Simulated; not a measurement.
We consider antifluorite Na2O, described by HSE06-D3(BJ) (plane waves, PAW).

Settings: plane-wave cutoff 460 eV, 8×8×8 k mesh, Fermi–Dirac smearing 0.01 eV, scalar-relativistic PAW data made under PBE.

Computed at the level's own relaxed cell.

Q: Estimate the band gap, bulk modulus and smallest direct gap on the k points sampled that the calculation returns.

A: 
- band gap: 3.81 eV
- bulk modulus: 60.8 GPa
- smallest direct gap on the k points sampled: 3.82 eV

Computed values are for the static lattice.

It cost around 6 core-minutes (rough) of CPU time.
